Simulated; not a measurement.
Consider ZnSiP2 in the chalcopyrite structure (space group I-42d, No. 122).

```xyz
8
Lattice="-2.7093 2.7093 5.2698 2.7093 -2.7093 5.2698 2.7093 2.7093 -5.2698" Properties=species:S:1:pos:R:3 pbc="T T T"
Zn     0.0000     0.0000     0.0000
Zn     0.0000     2.7093     2.6349
Si     0.0000     0.0000     5.2698
Si     2.7093     0.0000     2.6349
P      1.2608     1.3546     6.5873
P      1.3546    -1.2608     3.9524
P      1.4485     1.3546     1.3175
P      1.3546     3.9701    -1.3175
```

Cartesian axes are those of the cell as printed.

Calculations: DFT with PBE, PAW potentials and a 420 eV plane-wave cutoff, no spin-orbit coupling.

Before the change:

| Property | Value |
|---|---|
| Gap character | direct at Γ |
| Shortest interatomic distance | 2.272 Å |
| Valence-band top at Γ | 0.00, -0.13, -0.13 eV |
| Electron mass | 1.5 mₑ along c, 0.26 mₑ across (at Γ) |

Perturbation: the cell is stretched by 0.75 % along x with no lateral relaxation, atoms relaxed at fixed cell.

### Question
Estimate the effect on the gap character.

### Answer
The gap character remains direct at Γ.

### Question
What does the calculation give for the shortest interatomic distance after the change?

### Answer
The shortest interatomic distance goes up by 0.004 Å to 2.276 Å.

### Question
Estimate the effect on the valence-band top at Γ.

### Answer
The valence-band top at Γ (three highest levels, from the VBM) changes from 0.00, -0.13, -0.13 eV to 0.00, -0.12, -0.17 eV.

### Question
Estimate the effect on the electron mass.

### Answer
The electron mass goes from 1.5 mₑ along c, 0.26 mₑ across (at Γ) to 1.5 mₑ along z, 0.26 mₑ across (at Γ).

The cells carry an imposed strain or load. Masses are band curvatures over ±0.01 Å⁻¹ around the edge. Whether these cells are dynamically stable was not tested. k-point labels follow each cell's own Brillouin zone.
